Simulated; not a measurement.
Input and output of a zone-centre phonon calculation for O2 (C2/m, 2 atoms in the cell).

Computed with LDA (PW92), default PAW files made with PBE (plane waves).

```
O2
1.0
    2.86566    -1.67073     0.00000
    2.86566     1.67073     0.00000
   -2.40646     0.00000     3.66528
O
2
Direct
  0.02545   0.02545   0.15557
  0.97455   0.97455   0.84443
```

Reference input (self-consistent single point, DFT, LDA (PW92), plane waves, default PAW files made with PBE): basis.ecutwfc = 420 eV; kpoints.mp_grid.grid = 9 9 7; hamiltonian.xc = lda; hamiltonian.pseudopotentials = {kind: paw} (the program's default PAW files); scf.occupations.method = fixed. This run's input differs from it in these lines:

```diff
@@ -17,6 +17,6 @@
   occupations: { method: fixed }
-output:
-  forces: true
-  eigenvalues: true
-  stress: true
+phonons:
+  method: dfpt
+  dielectric: true
+  rigid_motions: translations
```

The program printed (abridged):

```
SCF iter   1: F=—  HF=-1104.115000 eV  |F-HF|=—  |Δ(HF+E_count)|=         —  Δρ=1.81e-2  dr2=6.76e-2  ethr=1.77e-3  ⟨swp⟩=4.3  Hψ=14905  notcnv=0  defer=424
all-band conjugate gradients solve this SCF's bands
   [... lines left out ...]
WARN: the bands overlap at the fill by count (6 filled at each k-point of a channel) …
SCF 1 converged in 8 iterations: F = -1104.094317 eV  dr2 = 1.34e-11
WARN: response: filled and empty bands overlap between k-points by at least 0.315900 eV. The response is that of the bands as a fill by count takes them …
   [... lines left out ...]
Crystal: 2 atoms, lattice volume = 35.097 Å³
WARN: iter 1: σ=0 fill of 6 bands saw a band overlap (occupied -0.7836 eV > unoccupied -1.0781 eV) — on an unconverged iterate often a transient of an (band_overlap_at_count)
WARN: the bands overlap at the fill by count (6 filled at each k-point of a channel) …
   [... lines left out ...]
Step failed. What follows is not a result of the run: it is the report of the run's own solve, on kpoints, which converged after 8 SCF iterations.
Free energy (F): -1104.094317 eV
Internal energy: -1104.094317 eV  (E = F + TS)
E sigma→0 (E₀):  -1104.094317 eV
Fermi energy:    -0.783966 eV
End of that report.
   [... lines left out ...]
Error: ε∞ and Z* were refused: bands filled by count may cross between the k-points, where they have no such tensors (the overlap found is 0.292641 eV). If they only come close, use a denser `kpoints.mp_grid`
The harmonic force constants that this run solved are whole in second_order_force_constants.tsv
```

The program stopped with an error only after its SCF runs had converged and the force constants were solved: it refused the dielectric constant and the Born charges. The run had no spin polarisation, though the O2 molecule's ground state is a triplet. Without spin, two electrons share the two close π* bands, and filling only the lower one at each k-point leaves the overlap that the program refuses. The metallic bands are thus those of a non-magnetic state and don't show that solid oxygen is a metal. 

The starting cell comes from a database of computed structures (which also holds hypothetical and non-ambient phases and stackings), without a prior relaxation at this level. Its lattice was rescaled by up to half a per cent.

Cost on one core of a shared machine: roughly 3 min.

Keys are those of the program.
